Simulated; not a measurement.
# The (20-23) surface of hcp Zr in its 1x1 cell, outermost plane spacing 0.18 Å in the ideal cut

Method: PBE (plane waves to 420 eV, PAW).

Model: 20-atom slab, 10.0 Å thick at the start (thin: gaps and levels are the slab's own), 12x3x1 mesh, Fermi-Dirac 0.1 eV, dipole correction, all atoms relaxed (they move by up to 0.64 Å, and the planes shift right through to the middle, so no bulk-like hcp core is left and the relaxed surface energy, work function and energy released are this thin slab's own); held to the part of the start's symmetry that mesh and held atoms allow; no spin, no spin-orbit, no U.

```yaml
surface energy (mean of both faces): 1.64 J/m²
surface_energy_before_relaxation: 1.75 J/m²
work_function_of_the_top_face: 3.60 eV
energy_released_by_relaxation: 0.57 eV
cost: around 60 core-minutes (rough)
```
